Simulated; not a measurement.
A calculation on HgI₂ (P4₂/nmc, No. 137; start mp-568742; a 24-atom cell, not the common red form, which has the same space group but a smaller cell) returned lattice constant a 8.837 Å, lattice parameter c 12.381 Å, equilibrium volume per atom 40.28 Å³/atom.

### Question
Which level of theory produced these numbers?
A. r²SCAN+rVV10
B. PBE
C. PBE-D4
D. LDA

### Answer
A, r²SCAN+rVV10

The others give: PBE-D4 8.828 Å, 12.254 Å, 39.79 Å³/atom; PBE 9.141 Å, 14.041 Å, 48.89 Å³/atom; LDA 8.658 Å, 11.914 Å, 37.21 Å³/atom.

Unless a cell is named, each level is at its own relaxed cell (LDA 37.21, PBE 48.89, PBE-D4 39.79, r²SCAN+rVV10 40.28 Å³/atom).

Caveats: the relaxation could not lower the start's symmetry, so the cell can be a saddle point above a distorted one (PBE-D4, PBE, LDA, r²SCAN+rVV10). The program's density-functional and Hartree–Fock values are scalar-relativistic unless marked +SOC, with PAW data made under PBE.

A start named mp-… is a Materials Project structure, which can be a computed phase never made.
